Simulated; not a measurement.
System: TeO2 (within 0.1 Å of P4₁2₁2, No. 92, 12 atoms in the cell; start mp-561224). Method: HSE06 (plane waves, PAW).

Run with plane-wave cutoff 500 eV, 4×4×4 k mesh, gaussian smearing 0.02 eV, scalar-relativistic PAW data made under PBE.

Cell (relaxed with r²SCAN):

```yaml
crystal:
  lattice:
    - [4.84794, 0.00000, 0.00000]
    - [0.00000, 4.84226, 0.00000]
    - [0.00000, 0.00000, 7.70225]
  atoms:
    - { symbol: Te, position: [0.72006, 0.52988, 0.37497] }
    - { symbol: Te, position: [0.77994, 0.47012, 0.87497] }
    - { symbol: Te, position: [0.22006, 0.97012, 0.62503] }
    - { symbol: Te, position: [0.27994, 0.02988, 0.12503] }
    - { symbol: O, position: [0.51150, 0.13922, 0.94090] }
    - { symbol: O, position: [0.98850, 0.86078, 0.44090] }
    - { symbol: O, position: [0.01150, 0.36078, 0.05910] }
    - { symbol: O, position: [0.48850, 0.63922, 0.55910] }
    - { symbol: O, position: [0.38863, 0.26232, 0.30900] }
    - { symbol: O, position: [0.11137, 0.73768, 0.80900] }
    - { symbol: O, position: [0.88863, 0.23768, 0.69100] }
    - { symbol: O, position: [0.61137, 0.76232, 0.19100] }
```

**Question.** Give the computed band gap.

**Answer.** 
band gap: 4.18 eV (on the SCF k mesh)

Note: cell and atoms aren't relaxed at this level (largest force component 0.34 eV/Å, pressure -1.6 GPa).

Spin–orbit coupling is not included.

Computed values are for the static lattice.

A start named mp-… is a Materials Project structure, which need not be a measured phase.
